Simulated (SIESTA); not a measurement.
A self-consistent single point of ZnSnP2 (I-42d, 8 atoms in the cell) with SIESTA.

Method of the run: GGA PBE, numerical atomic orbitals DZP, PseudoDojo PBE standard norm-conserving potentials (rewritten from UPF to PSML) (SIESTA 5.4.2).

```xyz
8
Lattice="-2.7868 2.7868 5.5880 2.7868 -2.7868 5.5880 2.7868 2.7868 -5.5880" Properties=species:S:1:pos:R:3 pbc="T T T"
Zn     0.0000     2.7868     2.7940
Zn     0.0000     0.0000     0.0000
Sn     2.7868     0.0000     2.7940
Sn     0.0000     0.0000     5.5880
P      1.2742     1.3934     1.3970
P     -1.3934     1.5125     4.1910
P      1.5125     1.3934     6.9850
P      4.1801     1.2742    -1.3970
```

Reference input (self-consistent single point, DFT, GGA PBE, numerical atomic orbitals DZP, PseudoDojo PBE standard norm-conserving potentials (rewritten from UPF to PSML)): XC.functional = GGA; XC.authors = PBE; potentials = PseudoDojo PBE standard; PAO.BasisSize = DZP; PAO.EnergyShift = 0.01 Ry; MeshCutoff = 400 Ry; kgrid.MonkhorstPack = 4 4 4; OccupationFunction = FD; ElectronicTemperature = 10 K; MaxSCFIterations = 150; SCF.Mixer.Method = Pulay; SCF.Mixer.Weight = 0.1. This run's input differs from it in these lines:

```diff
@@ -33,3 +33,3 @@
 PAO.EnergyShift              0.01 Ry
-MeshCutoff                   400 Ry
+MeshCutoff                   800 Ry
 %block kgrid.MonkhorstPack
```

Output, abridged:

```
        iscf     Eharris(eV)        E_KS(eV)     FreeEng(eV)     dDmax    Ef(eV) dHmax(eV)
   scf:    1   -15688.839697   -16175.990843   -16175.990918  1.366147 -0.774040 81.728718
   scf:    2   -16489.461882   -16409.876952   -16409.876952  1.081703 -2.502765 11.917350
   scf:    3   -16414.729271   -16412.453728   -16412.453728  0.084032 -2.407256  8.034643
   scf:    4   -16415.470590   -16414.733637   -16414.733637  0.224889 -2.714222  0.854816
   scf:    5   -16414.770006   -16414.756634   -16414.756634  0.013296 -2.860064  0.487723
   [... 2 lines left out ...]
   scf:    8   -16414.775742   -16414.775795   -16414.775795  0.000730 -2.812772  0.054305
   scf:    9   -16414.775928   -16414.775879   -16414.775879  0.002516 -2.821325  0.005250
   scf:   10   -16414.775880   -16414.775880   -16414.775880  0.000368 -2.822474  0.003681
   scf:   11   -16414.775881   -16414.775880   -16414.775880  0.000086 -2.821786  0.000208
SCF Convergence by DM+H criterion
max |DM_out - DM_in|         :     0.0000864157
max |H_out - H_in|      (eV) :     0.0002083412
SCF cycle converged after 11 iterations

Using DM_out to compute the final energy and forces

siesta: E_KS(eV) =           -16414.7759

siesta: E_KS - E_eggbox =    -16414.7759

siesta: Atomic forces (eV/Ang):
     1   -0.000350   -0.000387    0.000268
     2   -0.000387   -0.000350    0.000268
     3   -0.000023   -0.000035    0.000196
     4   -0.000035   -0.000023    0.000196
     5   -0.277335   -0.000012   -0.000013
     6    0.000141    0.277769   -0.000060
     7    0.277769    0.000141   -0.000060
     8   -0.000012   -0.277335   -0.000013
   Tot   -0.000233   -0.000233    0.000782
   Max    0.277769
   Res    0.113310    sqrt( Sum f_i^2 / 3N )
   Max    0.277769    constrained

   [... lines left out ...]
siesta: FreeEng =    -16414.775880
   [... lines left out ...]
siesta:    -0.030737    0.000013    0.000008
siesta:     0.000013   -0.030737    0.000008
siesta:     0.000008    0.000008   -0.029978

siesta: Cell volume =        173.586083 Ang**3

siesta: Pressure (static):
siesta:                Solid            Molecule  Units
siesta:           0.00033201          0.00032925  Ry/Bohr**3
siesta:           0.03048413          0.03023005  eV/Ang**3
siesta:          48.84095747         48.43387813  kBar
```

The run converged in 11 iterations. Against the reference run the free energy goes up by 5.1 meV/atom, the pressure hardly changes (4.95 to 4.88 GPa), the largest force moves little (0.280 to 0.278 eV/Å) and the gap on the mesh stays at 1.246 eV.

The starting cell comes from a database of computed structures (which also holds hypothetical and non-ambient phases and stackings), without a prior relaxation at this level. Its lattice was rescaled by a random factor within 2.5 % of one. Values carry the incompleteness of an atom-centred basis.

Cost on one core of a shared machine: roughly 2 min.
